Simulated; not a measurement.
**4H silicon carbide (0 0 1) on zinc-blende BAs (1 1 1) (film strained to the substrate, faces as cut)**

A periodic stack without vacuum, 4H silicon carbide (0 0 1) on zinc-blende BAs (1 1 1) (film strained to the substrate, faces as cut): substrate slab As15B15, film Si32C32, surface cells [[1, 1], [-2, 1]] and [[2, 0], [0, 2]], film strained by -4.8 and -4.8 %, faces B/As and C/Si as cut (like faces can put a slab off its formula).

The start was prepared with a machine-learned potential, and the result is one local minimum, with the in-plane cell held and forces under 0.04 eV/Å; the film can end far from its bulk form. Here one of the three B atoms in the substrate's top layer has moved through the As plane towards the film, and the gap of 1.42 Å below is counted from this atom, not from a full plane.

Level of theory: PBE (plane waves to 420 eV, PAW). No spin–orbit coupling; the runs are not spin-polarised; PBE gaps are too small against experiment. Its k-point mesh 5×5×1, Fermi–Dirac width 0.05 eV.

The interface area is 30.0 Å². The period comes out as 34.61 Å, the gaps between the outermost planes at the two interfaces is 1.42 and 1.98 Å and the As–C contacts across the interfaces within 1.22 times the sum of covalent radii is 3, mean 2.06 Å. The B–Si contacts across the interfaces within 1.22 times the sum of covalent radii is 3, mean 2.10 Å and the B–C contacts across the interfaces within 1.22 times the sum of covalent radii is 1, mean 1.57 Å. The two interfaces comes out as unlike, so that offsets are their mean.

```yaml
crystal:
  lattice:
    - [5.89037, 0.00004, -0.02045]
    - [-2.94515, 5.10114, 0.04105]
    - [2.57922, 0.63489, 34.60101]
  atoms:
    - { symbol: As, position: [0.46822, 0.71026, 0.04805] }
    - { symbol: As, position: [0.14358, 0.03815, 0.04812] }
    - { symbol: As, position: [0.79620, 0.36274, 0.04813] }
    - { symbol: As, position: [0.76255, 0.69041, 0.12789] }
    - { symbol: As, position: [0.42861, 0.02323, 0.12949] }
    - { symbol: As, position: [0.09627, 0.35725, 0.12788] }
    - { symbol: As, position: [0.05497, 0.67623, 0.20883] }
    - { symbol: As, position: [0.72287, 0.01013, 0.20883] }
    - { symbol: As, position: [0.38894, 0.34407, 0.20884] }
    - { symbol: As, position: [0.34750, 0.66359, 0.29172] }
    - { symbol: As, position: [0.01600, 0.99704, 0.28837] }
    - { symbol: As, position: [0.68235, 0.33020, 0.28843] }
    - { symbol: As, position: [0.66627, 0.64954, 0.37270] }
    - { symbol: As, position: [0.30667, 0.00806, 0.37270] }
    - { symbol: As, position: [0.94800, 0.28993, 0.37271] }
    - { symbol: B, position: [0.12939, 0.69188, 0.02662] }
    - { symbol: B, position: [0.82894, 0.03892, 0.02662] }
    - { symbol: B, position: [0.48193, 0.39099, 0.02661] }
    - { symbol: B, position: [0.43911, 0.69875, 0.10849] }
    - { symbol: B, position: [0.11086, 0.02695, 0.10860] }
    - { symbol: B, position: [0.76726, 0.35512, 0.10861] }
    - { symbol: B, position: [0.73237, 0.68022, 0.18840] }
    - { symbol: B, position: [0.39868, 0.01329, 0.18931] }
    - { symbol: B, position: [0.06589, 0.34697, 0.18845] }
    - { symbol: B, position: [0.02956, 0.66634, 0.26903] }
    - { symbol: B, position: [0.68810, 0.99574, 0.26903] }
    - { symbol: B, position: [0.35890, 0.33883, 0.26905] }
    - { symbol: B, position: [0.29970, 0.64677, 0.38728] }
    - { symbol: B, position: [0.98581, 0.98659, 0.34857] }
    - { symbol: B, position: [0.65227, 0.31983, 0.34862] }
    - { symbol: Si, position: [0.23100, 0.12116, 0.52311] }
    - { symbol: Si, position: [0.23194, 0.62432, 0.52272] }
    - { symbol: Si, position: [0.73482, 0.12660, 0.52311] }
    - { symbol: Si, position: [0.72940, 0.62498, 0.52311] }
    - { symbol: Si, position: [0.15777, 0.09965, 0.67090] }
    - { symbol: Si, position: [0.15793, 0.59986, 0.67097] }
    - { symbol: Si, position: [0.65797, 0.09997, 0.67088] }
    - { symbol: Si, position: [0.65757, 0.59954, 0.67090] }
    - { symbol: Si, position: [0.52815, 0.27867, 0.59685] }
    - { symbol: Si, position: [0.52788, 0.77924, 0.59698] }
    - { symbol: Si, position: [0.02897, 0.27898, 0.59697] }
    - { symbol: Si, position: [0.02756, 0.77784, 0.59698] }
    - { symbol: Si, position: [0.42645, 0.45783, 0.44947] }
    - { symbol: Si, position: [0.44717, 0.97294, 0.44947] }
    - { symbol: Si, position: [0.93211, 0.47859, 0.44948] }
    - { symbol: Si, position: [0.93615, 0.97010, 0.44767] }
    - { symbol: C, position: [0.20394, 0.11391, 0.57749] }
    - { symbol: C, position: [0.20466, 0.61530, 0.57729] }
    - { symbol: C, position: [0.70585, 0.11597, 0.57749] }
    - { symbol: C, position: [0.70381, 0.61579, 0.57749] }
    - { symbol: C, position: [0.27950, 0.12582, 0.42829] }
    - { symbol: C, position: [0.27701, 0.63922, 0.43260] }
    - { symbol: C, position: [0.79332, 0.15445, 0.42829] }
    - { symbol: C, position: [0.76470, 0.63965, 0.42829] }
    - { symbol: C, position: [0.50077, 0.26955, 0.65145] }
    - { symbol: C, position: [0.50079, 0.76981, 0.65154] }
    - { symbol: C, position: [0.00118, 0.26987, 0.65154] }
    - { symbol: C, position: [0.00063, 0.76930, 0.65155] }
    - { symbol: C, position: [0.40507, 0.45575, 0.50387] }
    - { symbol: C, position: [0.41305, 0.96281, 0.50386] }
    - { symbol: C, position: [0.90599, 0.46375, 0.50386] }
    - { symbol: C, position: [0.90851, 0.96093, 0.50291] }
    - { symbol: Si, position: [0.08152, 0.07479, 0.81882] }
    - { symbol: Si, position: [0.08569, 0.57751, 0.81883] }
    - { symbol: Si, position: [0.58382, 0.07522, 0.81885] }
    - { symbol: Si, position: [0.58423, 0.57339, 0.81882] }
    - { symbol: Si, position: [0.97477, 0.04699, 0.96928] }
    - { symbol: Si, position: [0.03911, 0.58415, 0.96929] }
    - { symbol: Si, position: [0.51293, 0.05180, 0.96056] }
    - { symbol: Si, position: [0.51198, 0.51965, 0.96927] }
    - { symbol: Si, position: [0.37119, 0.22293, 0.89256] }
    - { symbol: Si, position: [0.38701, 0.72735, 0.89259] }
    - { symbol: Si, position: [0.88257, 0.23871, 0.89258] }
    - { symbol: Si, position: [0.87976, 0.72950, 0.89360] }
    - { symbol: Si, position: [0.28742, 0.42076, 0.74491] }
    - { symbol: Si, position: [0.28761, 0.92142, 0.74484] }
    - { symbol: Si, position: [0.78796, 0.42079, 0.74484] }
    - { symbol: Si, position: [0.78694, 0.92034, 0.74482] }
    - { symbol: C, position: [0.04972, 0.06494, 0.87323] }
    - { symbol: C, position: [0.06221, 0.57305, 0.87324] }
    - { symbol: C, position: [0.55647, 0.06615, 0.87350] }
    - { symbol: C, position: [0.55786, 0.56064, 0.87323] }
    - { symbol: C, position: [0.13024, 0.09074, 0.72535] }
    - { symbol: C, position: [0.13098, 0.59109, 0.72539] }
    - { symbol: C, position: [0.63064, 0.09082, 0.72531] }
    - { symbol: C, position: [0.63043, 0.59025, 0.72535] }
    - { symbol: C, position: [0.32464, 0.19850, 0.94739] }
    - { symbol: C, position: [0.37495, 0.71445, 0.94744] }
    - { symbol: C, position: [0.85897, 0.24876, 0.94742] }
    - { symbol: C, position: [0.85251, 0.72047, 0.94817] }
    - { symbol: C, position: [0.26013, 0.41174, 0.79951] }
    - { symbol: C, position: [0.26035, 0.91348, 0.79941] }
    - { symbol: C, position: [0.76174, 0.41165, 0.79941] }
    - { symbol: C, position: [0.75851, 0.91023, 0.79939] }
```
